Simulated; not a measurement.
**Refining one setting for Ge3N4 (Fd-3m, 14 atoms in the cell)**

```
Ge3N4
1.0
    0.00000     4.18866     4.18866
    4.18866     0.00000     4.18866
    4.18866     4.18866     0.00000
Ge N
6 8
Direct
  0.62500   0.62500   0.62500
  0.12500   0.62500   0.62500
  0.62500   0.62500   0.12500
  0.62500   0.12500   0.62500
  0.00000   0.00000   0.00000
  0.25000   0.25000   0.25000
  0.38316   0.85052   0.38316
  0.86684   0.86684   0.86684
  0.85052   0.38316   0.38316
  0.86684   0.86684   0.39948
  0.38316   0.38316   0.85052
  0.39948   0.86684   0.86684
  0.38316   0.38316   0.38316
  0.86684   0.39948   0.86684
```

Level of theory: HSE06, PAW files made with PBE (plane waves).

The starting cell comes from a database of computed structures (which also holds hypothetical and non-ambient phases and stackings), without a prior relaxation at this level. Its lattice was rescaled by a random factor within 2.5 % of one. In the base run, with a pressure of about -15 GPa the cell is away from its equilibrium volume at this level. The program's pressure includes its estimate of the finite-basis (Pulay) stress.

Held fixed: basis.ecutwfc = 30.9 Ry; hamiltonian.xc = hse06; hamiltonian.pseudopotentials = {kind: paw} (the program's default PAW files); scf.occupations.method = fixed.

ΔF is the free energy per atom less that of the last row (4 4 4).

| kpoints.mp_grid.grid | ΔF (meV/atom) | pressure (GPa) | largest force (eV/Å) | gap on the mesh (eV) | k-points | iterations |
|---|---|---|---|---|---|---|
| 1 1 1 | 1293.1 | -7.94 | 0.878 | 3.017 | 1 | 20 |
| 2 2 2 | 51.7 | -15.45 | 0.250 | 2.938 | 3 | 21 |
| 3 3 3 | 3.4 | -15.35 | 0.237 | 2.891 | 4 | 21 |
| 4 4 4 | 0.00 | -15.28 | 0.239 | 2.871 | 8 | 21 |

Pressure within 0.1 GPa of the last row: from kpoints.mp_grid.grid = 3 3 3 on; the one before it is off by 0.16 GPa. Only the last setting checks this, so the series should go further.

Gap on the mesh within 0.05 eV of the last row: from kpoints.mp_grid.grid = 3 3 3 on; the one before it is off by 0.068 eV. Only the last setting checks this, so the series should go further.

The gap is read on the k-point mesh of the run and can differ from the gap over the whole zone at this level.

Keys are those of the program.
